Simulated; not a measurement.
Consider CsCaBr₃ in the cubic perovskite structure (space group Pm-3m, No. 221; a = 5.640 Å; a cell from a computed database, its experimental status unchecked).

It is then changed as follows: an isotropic linear strain of −3.09 %, atoms relaxed at fixed cell.

Levels (PAW): PBEsol (420 eV, without spin-orbit coupling); r2SCAN (500 eV, without spin-orbit coupling); HSE06 (420 eV, no spin-orbit coupling).

One geometry, relaxed with PBEsol, under each level:

```tsv
level	band gap	lowest conduction level above the VBM at special points	pressure
PBEsol	4.55 eV	Γ 4.55 eV; X 4.80 eV; R 5.96 eV; M 6.14 eV	2.62 GPa
r2SCAN	5.22 eV	Γ 5.22 eV; X 5.48 eV; R 6.76 eV; M 6.81 eV	3.95 GPa
HSE06	5.98 eV	Γ 5.98 eV; X 6.30 eV; R 7.29 eV	–
```

Single points use the geometry relaxed with PBEsol. Their cutoffs differ, which shifts pressures a little. The hybrid gap comes from the SCF mesh plus the semilocal run's edge points and a few special points and is an upper bound. No phonon test of stability was made. Many cubic perovskites are stable only at high temperature; tilts and polar distortions were not tested.
